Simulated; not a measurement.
A working input for NiSb (P6_3/mmc, 4 atoms in the cell) (DFT, PBE, plane waves, PAW files):

Input:
```yaml
crystal:
  lattice:
    - [3.950890, 0.000000, 0.000000]
    - [-1.975445, 3.421571, 0.000000]
    - [0.000000, 0.000000, 5.143817]
  atoms:
    - { symbol: Ni, position: [0.000000, 0.000000, 0.000000] }
    - { symbol: Ni, position: [0.000000, 0.000000, 0.500000] }
    - { symbol: Sb, position: [0.333333, 0.666667, 0.250000] }
    - { symbol: Sb, position: [0.666667, 0.333333, 0.750000] }
kpoints:
  mp_grid:
    grid: [7, 7, 5]
hamiltonian:
  xc: pbe
  pseudopotentials:
    paw: { folder: ./paw }
    kind: paw
scf:
  occupations:
    method: cold
    width: 0.1
output:
  forces: true
  eigenvalues: true
  stress: true
```

The run converged in 11 iterations: free energy E − TS (on the zero of these files) -24649.6351 eV; Fermi level (on the code's own zero) 15.08 eV; pressure 1.66 GPa. Each of these slips is then made, one at a time:

(1)
```diff
-    - [3.950890, 0.000000, 0.000000]
-    - [-1.975445, 3.421571, 0.000000]
-    - [0.000000, 0.000000, 5.143817]
+    - [7.466100, 0.000000, 0.000000]
+    - [-3.733050, 6.465832, 0.000000]
+    - [0.000000, 0.000000, 9.720405]
```

(2)
```diff
+  convergence:
+    dr2_threshold: 1.0e-01 eV
```

How does each altered input end?


(1) Cell lengths in the wrong unit (bohr against Å). The run converged in 24 iterations without an error; against the sound input the free energy rises by 4.40 eV/atom and the pressure goes from 1.66 to -1.69 GPa.

(2) A convergence threshold that is too loose. The run converged in 6 iterations without an error; against the sound input the free energy goes up by 5.7 meV/atom and the pressure goes from 1.66 to 1.97 GPa.

The starting cell comes from a database of computed structures (which also holds hypothetical and non-ambient phases and stackings), without a prior relaxation at this level. Its lattice was rescaled by a random factor within 2.5 % of one. Spin polarisation is off. The program's pressure includes its estimate of the finite-basis (Pulay) stress.

Left out of this page: 3 runs of the series outside the window shown, repeating another row's setting, or not comparable; 1 run of the series stopped by limits of time or memory.
